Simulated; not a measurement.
For Sb (model structure, started from the C4 type, I4₁32, No. 214, 4 atoms in the cell), LDA (PAW) gives:

```
Item                      Result
------------------  ------------
lattice constant a       7.907 Å
cohesive energy     2.77 eV/atom
```

**Question.** What does r²SCAN+rVV10 (plane waves, PAW) give for the same quantities?

**Answer.** 
- lattice constant a: 7.974 Å (increases by 0.8 %)
- cohesive energy: 1.90 eV/atom (shrinks by 0.87 eV/atom)

Changes are worked out from the printed values.

Unless a cell is named, each level is at its own relaxed cell (LDA 61.80, r²SCAN+rVV10 63.38 Å³/atom).

Levels without +SOC leave out spin–orbit coupling, which shifts energies and cells of such heavy elements.

The program's density-functional and Hartree–Fock values are scalar-relativistic unless marked +SOC, with PAW data made under PBE.

A model structure was made by putting elements into a prototype or built by hand; it is no filed structure, need not be a known phase, and can be a saddle point held by its symmetry.
